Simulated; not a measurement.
## Li interstitial (wurtzite ZnO host)

Method: PBE, PAW (plane waves to 420 eV). The supercell holds 96 host sites (3×2×2 repeats of a cell of 8 atoms), with a 2×2×2 shifted k-point sampling for the final energies. Site at the start: void with 3O nearest. Energies of charged states are corrected for periodic images (point charge plus alignment at distant sites). Dielectric constants: PBE linear response of the host. Host gap at this level: 0.74 eV. A cell of this size leaves errors of a few tenths of an eV. PBE underestimates the host's gap, which shifts levels and can delocalise carriers. Spin–orbit coupling is left out. Each state is the lowest found from its start.

Formation energies E_f are given with the Fermi level at the valence-band maximum. Chemical conditions: O-rich (Δμ(Li) = -2.82 eV, bounded by Li2O2 (P6_3/mmc); only phases computed here count, gases as isolated molecules at 0 K); Zn-rich (Δμ(Li) = -1.34 eV, bounded by Li2O (Fm-3m); only phases computed here count, gases as isolated molecules at 0 K). Reference phases: Li: bcc Li.

The name describes the start; the neighbours show where the atoms ended.

Charges with a result: +1, 0. Others weren't obtained, and one of them could lie lower, also by skipping a charge.

```tsv
charge	moment (μB)	largest move off a lattice site (Å)	neighbours of the last Li atom of the defect at the end (Å)	image correction with alignment (eV)	E_f, O-rich (eV)	E_f, Zn-rich (eV)
+1	not spin-polarised	0.16	O 1.92, O 1.92, O 1.92	0.22	0.95	-0.53
0†	quenched	0.16	O 1.92, O 1.92, O 1.93	0.00	2.43	0.95
```

† Not settled in this cell, so no level is given: charge 0: a level filled in part, carriers not clearly localised, level within 0.1 eV of a band edge or past it. The extra electron sits in the host's conduction band, so the formation energies of charge 0 contain band filling that depends on the cell and k-points, and aren't those of an isolated neutral defect.

Starting moments that weren't kept: charge 0 began with 1 μB and ended with 0.0.

No other site or start that was run ended lower by more than 0.1 eV.

Flagged in the runs: a host whose relaxation on this sampling wasn't shown to rest.
